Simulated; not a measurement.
End structure of H on the 1x1 (001) surface of TaAs (cut with top plane As), one in a 1x1 cell, started at the site 'over Ta at depth 1.0 Å':

Host crystal: TaAs, a metal or without a clear band gap (PBE).

```
CELL_PARAMETERS angstrom
      3.46288     0.00000     0.00000
      0.00000     3.46288     0.00000
      0.00000     0.00000    28.00000
ATOMIC_POSITIONS crystal
  As 0.00000 0.00000 0.34200
  Ta 0.00000 0.50000 0.41102
  As 0.50000 0.00000 0.44735
  Ta 0.00000 0.00000 0.51724
  As 0.50000 0.50000 0.55295
  Ta 0.50000 0.00000 0.62490
  As 0.00000 0.50000 0.65938
  H  0.50000 0.00000 0.68989
```

Model: 8-atom slab, 8.9 Å thick at the start under the adsorbate (thin: gaps and levels are the slab's own), 8x8x1 mesh, Fermi-Dirac 0.1 eV, dipole correction, 3 atoms held, the rest relaxed; symmetry of the start imposed; no spin, no spin-orbit, no U, no dispersion correction. At the end it is bonded to Ta. In PBE this state lies 0.04 eV over the lowest of the starts that converged ('top As').

A negative adsorption energy means that the adsorbate is more stable on the surface than in its reference.

Q: What change of the step from the bottom to the top vacuum level, against the clean slab does PBE give?

A: -0.15 eV

Q: Give the adsorption energy against ½ H2(g) at the level PBE.

A: 0.28 eV

Q: What change of the work function does PBE give?

A: -0.14 eV

Q: What work function of the top face does PBE give?

A: 5.00 eV
